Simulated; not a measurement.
Band offsets of InAs less GaAs at a (110) junction, both in the zinc blende type on the lattice of GaAs, plain interfaces, from a 7/7 superlattice relaxed at PBE. Every level ran on that geometry; hybrids on coarser meshes.

Methods: PBE (plane waves to 420 eV, PAW); HSE06 (plane waves to 420 eV, PAW); HSE06 with spin-orbit coupling (plane waves to 420 eV, PAW). Geometries and values that name no level are of the first. Values not marked SOC have no spin–orbit coupling; PBE gaps are too small against experiment. Its k-point mesh 8×6×1, Fermi–Dirac width 0.01 eV. HSE06 ran on meshes of its own (5×4×5, 5×4×4, 4×3×1, 4×3×4); its edges and gaps are taken over the mesh and over extra points off it, mostly where PBE has its edges. The bulk cells had coarser meshes with spin–orbit coupling (4×3×4) than without, so the difference between the two rows isn't the effect of the coupling alone.

```json
[
 {"level": "HSE06", "valence offset (eV)": "+0.57", "conduction offset (eV)": "-0.36", "alignment": "type I"},
 {"level": "HSE06+SOC", "valence offset (eV)": "+0.48", "conduction offset (eV)": "-0.30", "alignment": "type I"}
]
```

### Question
Why is there no PBE row?

### Answer
PBE closes the gap, or all but closes it, in a layer or in the superlattice, so band counts don't tell its edges and its line-up can't be trusted.
